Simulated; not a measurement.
Surface: beta-cristobalite SiO2(100) with geminal silanols, 2x2 cell, lowest Si atoms H-capped and held; cell 10.3 x 10.3 Å; in-plane lattice constant set by hand; about 5 Å thick over its heavy atoms, 20 atoms held. All values below come from PBE-D3(BJ) (plane waves to 420 eV, PAW). k mesh 1 x 1 x 1. The slab states were run without spin polarisation. Slab thickness, cell and mesh are as stated and are not converged limits. No zero-point or entropy terms are included. Relaxed states are local minima reached from one prepared geometry each.

One NH3 a cell is brought to beta-cristobalite SiO2(100) with geminal silanols. Relaxed result near the molecule:

```csv
atom,x (Å),y (Å),z (Å)
Si(3),5.263,5.527,5.719
O(42),9.197,5.898,6.742
H(43),8.291,5.550,6.548
O(46),6.763,10.304,6.531
H(47),6.816,9.426,7.078
O(48),6.642,5.114,6.563
O(50),4.115,5.871,6.812
N(a0),7.072,8.099,7.963
H(a1),6.270,7.466,7.994
H(a2),7.866,7.551,7.614
H(a3),7.286,8.358,8.927
```

**Question.** What is the adsorption energy against the free NH3 and the slab before, and how much of it is dispersion?

**Answer.** -0.79 eV (negative: bound); the D3 term gives -0.17 eV of it. Hydrogen-bond contacts: N(a0)...H(47) 1.62 Å, H(a2)...O(42) 2.29 Å (weak).

The cristobalite slab is an idealised model of a hydroxylated silica surface, not a relaxed bulk phase.
